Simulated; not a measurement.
AlSb (F-43m): electron mass 0.354 mₑ, hole mass 0.393 mₑ, dielectric constants ε∞ = 11.7 and ε₀ = 13.1, effective LO phonon energy 41 meV (band masses from r2SCAN with spin-orbit coupling, rigid bands, cell and atoms relaxed with r2SCAN; dielectric constants and zone-centre modes from LDA on its own relaxed cell).

Q: Estimate a shallow donor's binding energy, its radius and the Mott density in the hydrogenic model.

A: E_d = 13.606 eV × m/ε₀² = 28.1 meV and a = 0.0529 nm × ε₀/m = 1.96 nm; n^(1/3) a = 0.26 gives 2.3e18 cm⁻³. The orbit spans many cells, so the model is sensible.

Q: Bracket the exciton binding energy.

A: The reduced mass is 0.186 mₑ, which gives 14.8 meV with ε₀ and 18.5 meV with ε∞. Both lie under the phonon energy, so the ions follow and the static value is the better guide.

Isotropic masses (harmonic means over directions) and a parabolic band; the masses carry the functional's gap error. AlSb has an indirect gap, with several anisotropic electron valleys near X and heavy and light holes at Γ, so the exciton is the indirect one and all these figures are rough: the model treats each carrier as one simple band.
